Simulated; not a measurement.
Seebeck coefficient (μV/K, mean over directions) of n-type GaAs (F-43m) against carrier density, HSE06, rigid bands. Computed gap 1.40 eV; densities at which minority carriers matter at this gap, or further valleys turn the trend, are left out. Conductivity mass 0.070 mₑ (harmonic mean over directions), N_c = 4.3e17 cm⁻³ at 300 K.

```json
[
 {"electron density": "1e16 cm⁻³", "300 K": "-537", "500 K": "…"},
 {"electron density": "1e17 cm⁻³", "300 K": "-340", "500 K": "-413"},
 {"electron density": "1e18 cm⁻³", "300 K": "…", "500 K": "-224"},
 {"electron density": "3e18 cm⁻³", "300 K": "-93", "500 K": "-149"},
 {"electron density": "1e19 cm⁻³", "300 K": "…", "500 K": "-103"}
]
```

**Question.** Complete the blanks.

**Answer.** 
- 1e16 cm⁻³, 500 K: -610
- 1e18 cm⁻³, 300 K: -159
- 1e19 cm⁻³, 300 K: -50

Rigid bands with a gap fixed in temperature, one relaxation time for all states, no polarons or phonon drag, and whether or not such doping can be reached. Spin-orbit coupling is left out. Geometry: cell and atoms relaxed with PBEsol.
